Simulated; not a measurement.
The starting structures come from a database of crystals and need not be the phases stable at ambient conditions.

Here is the system:

```yaml
crystal:
  lattice:
    - [0.00000, 1.75666, 1.75666]
    - [1.75666, 0.00000, 1.75666]
    - [1.75666, 1.75666, 0.00000]
  atoms:
    - { symbol: Co, position: [0.00000, 0.00000, 0.00000] }
```

The cell is taken as given; by PBEsol it stands under a pressure of -8.7 GPa.

Signs of the converged moments (0: under 0.4 μB), in the order of the atoms: +.

Imposed collinear ferromagnetic reference state. Couplings at constrained moments on a 18×18×18 mesh. Fermi-Dirac width 0.1 eV. Tables hold the largest couplings alone.

The couplings belong to E = −Σ(i≠j) J_ij e_i·e_j (unit vectors, each pair twice).

Task: Predict the site moments and the largest exchange couplings from the program with PBEsol.

Result: Moments (μB, in spheres of 0.41 times each site's shortest bond): Co1 1.69.

```
site  partner  distance (Å)  neighbours  J (meV)
----  -------  ------------  ----------  -------
Co1       Co1          2.48          12     17.9
Co1       Co1          3.51           6     1.01
Co1       Co1          4.30          24     1.51
Co1       Co1          4.97          12    -3.03
Co1       Co1          5.55          24     0.51
Co1       Co1          6.09           8     0.70
Co1       Co1          7.45          12     0.60
```

Task: Is this order stable, and what ordering temperature do its couplings give?

Result: The imposed order is stable against small rotations, though it was not shown to be the lowest; its couplings give 1300 K (Tyablikov) and 1800 K (mean field) for classical moments.
